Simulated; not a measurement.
The reference is PbI2 in the CdI2 type structure (space group P-3m1, No. 164; a = 4.560 Å, c = 7.054 Å).

The values are results of DFT with r2SCAN+rVV10, PAW potentials and a 500 eV plane-wave cutoff, no spin-orbit coupling, not measurements.

Base values:

The gap character comes out as direct at A and the hole mass is 0.61 mₑ along k, 1.0 mₑ across (at A).

One thing is altered: an isotropic linear strain of +1.11 %; the atoms relax in the strained cell.

Question: Estimate the effect on the gap character and hole mass.

Answer: The gap character stays direct at A; the hole mass changes from 0.61 mₑ along k, 1.0 mₑ across (at A) to 0.71 mₑ along k, 2.0 mₑ across (at A).

Spin-orbit coupling, missing from the scalar runs, can matter with I and Pb. Effective masses come from finite differences of ±0.01 Å⁻¹. Along k means along the line from Γ to the band edge. No phonon test of stability was made.
